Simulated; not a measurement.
Formation energies of neutral defects against the elements (graphite for carbon, diatomic gases, S8), in hcp Ru (eV), each at one geometry relaxed with PBE and evaluated with PBE, r2SCAN. Details: 48-site cell; 4×4×4 shifted k-points; no spin–orbit coupling; no Hubbard U; energies good to tenths of an eV; the relaxation kept the symmetry of the starting site; flagged in the runs: for some of the defects a host that isn't quite at rest in this cell.

```json
[
 {"defect": "Ti on the Ru site", "x: PBE (eV)": "-0.94", "y: r2SCAN (eV)": "-1.11"},
 {"defect": "Ta on the Ru site", "x: PBE (eV)": "-0.66", "y: r2SCAN (eV)": "-0.89"},
 {"defect": "Nb on the Ru site", "x: PBE (eV)": "-0.48", "y: r2SCAN (eV)": "-0.69"},
 {"defect": "Re on the Ru site", "x: PBE (eV)": "-0.27", "y: r2SCAN (eV)": "-0.33"},
 {"defect": "W on the Ru site", "x: PBE (eV)": "-0.24", "y: r2SCAN (eV)": "-0.29"},
 {"defect": "Sc on the Ru site", "x: PBE (eV)": "-0.09", "y: r2SCAN (eV)": "-0.35"},
 {"defect": "P on the Ru site", "x: PBE (eV)": "0.43", "y: r2SCAN (eV)": "0.49"},
 {"defect": "Ru vacancy", "x: PBE (eV)": "2.78", "y: r2SCAN (eV)": "3.00"},
 {"defect": "Al on the Ru site", "x: PBE (eV)": "-0.57", "y: r2SCAN (eV)": "?"}
]
```

Question: Fit a straight line to the 8 complete rows and predict the last.

Answer: Means: x = 0.066, y = -0.021; Sxx = 9.566, Sxy = 10.714. Slope 10.714 / 9.566 = 1.12, intercept -0.021 − 1.12 × 0.066 = -0.10 eV; the rows scatter by 0.09 eV about the line, and R² = 1.00. Prediction: -0.10 + 1.12 × -0.57 = -0.74 eV. The calculation gave -0.67 eV, 0.07 eV above the line, within its scatter.
